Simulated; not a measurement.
The reference is HfO₂ (space group P4_2/nmc, No. 137; a = 3.577 Å, c = 5.204 Å).

Structures relaxed with DFT with r2SCAN, PAW potentials and a 500 eV plane-wave cutoff, no spin-orbit coupling, earlier PAW set.

Base:

Simulated powder pattern, Cu Kα, λ = 1.54184 Å (kinematic, ideal powder, no thermal factors, no anomalous dispersion; the 10 strongest lines at most, above 2 %, up to 2θ = 90°):

```json
[
 {"2θ (°)": "30.32", "I/Imax (%)": "100", "hkl": "(101)"},
 {"2θ (°)": "34.47", "I/Imax (%)": "13", "hkl": "(002)"},
 {"2θ (°)": "35.49", "I/Imax (%)": "22", "hkl": "(110)"},
 {"2θ (°)": "50.31", "I/Imax (%)": "32", "hkl": "(112)"},
 {"2θ (°)": "51.07", "I/Imax (%)": "16", "hkl": "(200)"},
 {"2θ (°)": "59.20", "I/Imax (%)": "16", "hkl": "(103)"},
 {"2θ (°)": "60.55", "I/Imax (%)": "30", "hkl": "(211)"},
 {"2θ (°)": "63.08", "I/Imax (%)": "10", "hkl": "(202)"},
 {"2θ (°)": "81.93", "I/Imax (%)": "13", "hkl": "(213)"},
 {"2θ (°)": "83.11", "I/Imax (%)": "6.2", "hkl": "(301)"}
]
```

Modification: Zn takes the place of Hf on all its sites; the structure is relaxed again.

After the change:

Simulated powder pattern, Cu Kα, λ = 1.54184 Å (kinematic, ideal powder, no thermal factors, no anomalous dispersion; the 10 strongest lines at most, above 2 %, up to 2θ = 90°):

```json
[
 {"2θ (°)": "32.72", "d (Å)": "2.737", "I/Imax (%)": "100", "hkl": "(101)"},
 {"2θ (°)": "32.98", "d (Å)": "2.716", "I/Imax (%)": "14", "hkl": "(110)"},
 {"2θ (°)": "46.55", "d (Å)": "1.951", "I/Imax (%)": "3.0", "hkl": "(002)"},
 {"2θ (°)": "47.33", "d (Å)": "1.921", "I/Imax (%)": "35", "hkl": "(200)"},
 {"2θ (°)": "58.23", "d (Å)": "1.585", "I/Imax (%)": "35", "hkl": "(112)"},
 {"2θ (°)": "58.73", "d (Å)": "1.572", "I/Imax (%)": "35", "hkl": "(211)"},
 {"2θ (°)": "68.56", "d (Å)": "1.369", "I/Imax (%)": "4.4", "hkl": "(202)"},
 {"2θ (°)": "69.17", "d (Å)": "1.358", "I/Imax (%)": "9.6", "hkl": "(220)"},
 {"2θ (°)": "77.48", "d (Å)": "1.232", "I/Imax (%)": "7.3", "hkl": "(103)"},
 {"2θ (°)": "78.64", "d (Å)": "1.217", "I/Imax (%)": "7.0", "hkl": "(301)"}
]
```

The indices refer to each structure's own conventional cell; one index is shown for lines that coincide. The space group is now I4/mmm (No. 139).

The Zn compound is hypothetical in this structure: real ZnO₂ is a peroxide with the cubic pyrite structure and bonded O–O pairs. It was run as a ferromagnet and ended as a metal with small moments on O; other magnetic orders were not ruled out. No phonon test of stability was made. This is not the structure that HfO2 has at room temperature and ambient pressure.
